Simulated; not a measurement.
Given:

```
ZnTe
1.0
    0.00000     2.97604     3.14437
    2.97604     0.00000     3.14437
    2.97604     2.97604     0.00000
Zn Te
1 1
Direct
  0.50000   0.50000   0.50000
  0.25000   0.25000   0.25000
```

Calculation: r2SCAN with spin-orbit coupling, rigid bands (plane waves, PAW). Condition of this run: biaxial stress xx = yy = 2 GPa (compression positive) (the target of the relaxation). Cell: cell and atoms relaxed with r2SCAN, then loaded as said.

Q: Predict the hole conductivity mass (n e² τ/σ) at 300 K, by direction if it differs.

A: 0.29 (x), 0.29 (y), 0.53 (z) mₑ.

Q: What conductivity effective mass do dilute electrons have at 300 K?

A: 0.123 (x), 0.123 (y), 0.119 (z) mₑ.

Q: And the band gap?

A: 1.55 eV at this level; semilocal functionals usually fall short of the measured gap.

Rigid bands, one relaxation time for all states, no polarons.
